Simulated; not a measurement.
**Convergence test for LiLaO2 (P2_1/c, 16 atoms in the cell)**

Space group P2₁/c (No. 14); a = 5.927 Å, b = 6.239 Å, c = 5.895 Å, α = γ = 90.00°, β = 102.90°

```
atom  site  symmetry       x       y       z
----  ----  --------  ------  ------  ------
Li      4e         1  0.3451  0.3611  0.3270
La      4e         1  0.8000  0.4316  0.1942
O       4e         1  0.0871  0.2394  0.0134
O       4e         1  0.5718  0.1322  0.2917
```

Method of the run: PBEsol, default PAW files made with PBE (plane waves).

The starting cell comes from a database of computed structures (which also holds hypothetical and non-ambient phases and stackings), without a prior relaxation at this level. In the base run, with a pressure of about -5 GPa the cell is away from its equilibrium volume at this level. The program's pressure includes its estimate of the finite-basis (Pulay) stress.

Held fixed: hamiltonian.xc = pbesol; hamiltonian.pseudopotentials = {kind: paw} (the program's default PAW files); scf.occupations.method = fermi_dirac; scf.occupations.width = 0.05 eV.

The k-point mesh (kpoints.mp_grid.grid) was refined from run 1 to run 10, over 1 1 1, 2 2 2, 3 3 3, 4 4 4, 5 5 5, 6 5 6, 7 6 7, 8 7 8, 9 9 9, 11 11 11. The table counts the symmetry-distinct k-points; energies are per atom, relative to the last run.

```
run  ΔF (meV/atom)  pressure (GPa)  largest force (eV/Å)  gap on the mesh (eV)  k-points
---  -------------  --------------  --------------------  --------------------  --------
1             76.6           -3.56                 0.290                 3.860         1
2             0.87           -4.75                 0.102                 3.656         8
3             0.03           -4.76                 0.103                 3.785        10
4            -0.02           -4.76                 0.103                 3.658        30
5             0.01           -4.76                 0.103                 3.705        39
6             0.00           -4.76                 0.103                 3.658        60
7             0.00           -4.76                 0.103                 3.682       100
8             0.00           -4.76                 0.103                 3.658       136
9             0.00           -4.76                 0.103                 3.673       205
10            0.00           -4.76                 0.103                 3.668       366
```

Keys are those of the program.
